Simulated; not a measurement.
Start of a relaxation of (Ge)14/(ZnS)6 zinc blende (110) superlattice on Ge (the substrate's cell is 0.3 % off cubic on its mesh, so the two in-plane strains differ):

```yaml
crystal:
  lattice:
    - [4.07765, 0.00000, 0.00000]
    - [0.00000, 5.75065, 0.00000]
    - [0.00000, 0.00000, 39.65724]
  atoms:
    - { symbol: Ge, position: [0.00000, 0.00000, 0.00000] }
    - { symbol: Ge, position: [0.50000, 0.25000, 0.00000] }
    - { symbol: Ge, position: [0.50000, 0.50000, 0.05141] }
    - { symbol: Ge, position: [0.00000, 0.75000, 0.05141] }
    - { symbol: Ge, position: [0.00000, 0.00000, 0.10282] }
    - { symbol: Ge, position: [0.50000, 0.25000, 0.10282] }
    - { symbol: Ge, position: [0.50000, 0.50000, 0.15423] }
    - { symbol: Ge, position: [0.00000, 0.75000, 0.15423] }
    - { symbol: Ge, position: [0.00000, 0.00000, 0.20564] }
    - { symbol: Ge, position: [0.50000, 0.25000, 0.20564] }
    - { symbol: Ge, position: [0.50000, 0.50000, 0.25706] }
    - { symbol: Ge, position: [0.00000, 0.75000, 0.25706] }
    - { symbol: Ge, position: [0.00000, 0.00000, 0.30847] }
    - { symbol: Ge, position: [0.50000, 0.25000, 0.30847] }
    - { symbol: Ge, position: [0.50000, 0.50000, 0.35988] }
    - { symbol: Ge, position: [0.00000, 0.75000, 0.35988] }
    - { symbol: Ge, position: [0.00000, 0.00000, 0.41129] }
    - { symbol: Ge, position: [0.50000, 0.25000, 0.41129] }
    - { symbol: Ge, position: [0.50000, 0.50000, 0.46270] }
    - { symbol: Ge, position: [0.00000, 0.75000, 0.46270] }
    - { symbol: Ge, position: [0.00000, 0.00000, 0.51411] }
    - { symbol: Ge, position: [0.50000, 0.25000, 0.51411] }
    - { symbol: Ge, position: [0.50000, 0.50000, 0.56552] }
    - { symbol: Ge, position: [0.00000, 0.75000, 0.56552] }
    - { symbol: Ge, position: [0.00000, 0.00000, 0.61693] }
    - { symbol: Ge, position: [0.50000, 0.25000, 0.61693] }
    - { symbol: Ge, position: [0.50000, 0.50000, 0.66834] }
    - { symbol: Ge, position: [0.00000, 0.75000, 0.66834] }
    - { symbol: Zn, position: [0.00000, 0.00000, 0.71740] }
    - { symbol: S, position: [0.50000, 0.25000, 0.71740] }
    - { symbol: Zn, position: [0.50000, 0.50000, 0.76411] }
    - { symbol: S, position: [0.00000, 0.75000, 0.76411] }
    - { symbol: Zn, position: [0.00000, 0.00000, 0.81082] }
    - { symbol: S, position: [0.50000, 0.25000, 0.81082] }
    - { symbol: Zn, position: [0.50000, 0.50000, 0.85753] }
    - { symbol: S, position: [0.00000, 0.75000, 0.85753] }
    - { symbol: Zn, position: [0.00000, 0.00000, 0.90423] }
    - { symbol: S, position: [0.50000, 0.25000, 0.90423] }
    - { symbol: Zn, position: [0.50000, 0.50000, 0.95094] }
    - { symbol: S, position: [0.00000, 0.75000, 0.95094] }
```

Level of theory: PBE (plane waves to 420 eV, PAW). Scalar-relativistic, without spin–orbit coupling. Its k-point mesh 8×6×1, Fermi–Dirac width 0.01 eV.

Held fixed: cell quantities a, b, angles; free forces relaxed under 0.02 eV/Å.

What does it relax into, and how much energy is released?

The energy falls by 0.257 eV, and the end has space group Pmn2_1, which the start had and the run cannot lower.

```yaml
crystal:
  lattice:
    - [4.07765, 0.00000, 0.00000]
    - [0.00000, 5.75065, 0.00000]
    - [0.00000, 0.00000, 39.79086]
  atoms:
    - { symbol: Ge, position: [0.00000, 0.00275, 0.00276] }
    - { symbol: Ge, position: [0.50000, 0.25378, 0.99941] }
    - { symbol: Ge, position: [0.50000, 0.47777, 0.05272] }
    - { symbol: Ge, position: [0.00000, 0.72876, 0.05199] }
    - { symbol: Ge, position: [0.00000, 0.98234, 0.10322] }
    - { symbol: Ge, position: [0.50000, 0.23238, 0.10408] }
    - { symbol: Ge, position: [0.50000, 0.48183, 0.15517] }
    - { symbol: Ge, position: [0.00000, 0.73188, 0.15458] }
    - { symbol: Ge, position: [0.00000, 0.98181, 0.20591] }
    - { symbol: Ge, position: [0.50000, 0.23195, 0.20629] }
    - { symbol: Ge, position: [0.50000, 0.48171, 0.25748] }
    - { symbol: Ge, position: [0.00000, 0.73188, 0.25719] }
    - { symbol: Ge, position: [0.00000, 0.98172, 0.30844] }
    - { symbol: Ge, position: [0.50000, 0.23187, 0.30868] }
    - { symbol: Ge, position: [0.50000, 0.48172, 0.35990] }
    - { symbol: Ge, position: [0.00000, 0.73187, 0.35967] }
    - { symbol: Ge, position: [0.00000, 0.98171, 0.41087] }
    - { symbol: Ge, position: [0.50000, 0.23188, 0.41116] }
    - { symbol: Ge, position: [0.50000, 0.48181, 0.46244] }
    - { symbol: Ge, position: [0.00000, 0.73195, 0.46205] }
    - { symbol: Ge, position: [0.00000, 0.98183, 0.51317] }
    - { symbol: Ge, position: [0.50000, 0.23188, 0.51376] }
    - { symbol: Ge, position: [0.50000, 0.48234, 0.56513] }
    - { symbol: Ge, position: [0.00000, 0.73238, 0.56427] }
    - { symbol: Ge, position: [0.00000, 0.97777, 0.61562] }
    - { symbol: Ge, position: [0.50000, 0.22876, 0.61636] }
    - { symbol: Ge, position: [0.50000, 0.50275, 0.66558] }
    - { symbol: Ge, position: [0.00000, 0.75378, 0.66893] }
    - { symbol: Zn, position: [0.00000, 0.02933, 0.71591] }
    - { symbol: S, position: [0.50000, 0.28033, 0.71679] }
    - { symbol: Zn, position: [0.50000, 0.54808, 0.76383] }
    - { symbol: S, position: [0.00000, 0.78325, 0.76478] }
    - { symbol: Zn, position: [0.00000, 0.04374, 0.81128] }
    - { symbol: S, position: [0.50000, 0.28285, 0.81013] }
    - { symbol: Zn, position: [0.50000, 0.54374, 0.85707] }
    - { symbol: S, position: [0.00000, 0.78285, 0.85821] }
    - { symbol: Zn, position: [0.00000, 0.04808, 0.90451] }
    - { symbol: S, position: [0.50000, 0.28325, 0.90357] }
    - { symbol: Zn, position: [0.50000, 0.52933, 0.95243] }
    - { symbol: S, position: [0.00000, 0.78033, 0.95156] }
```
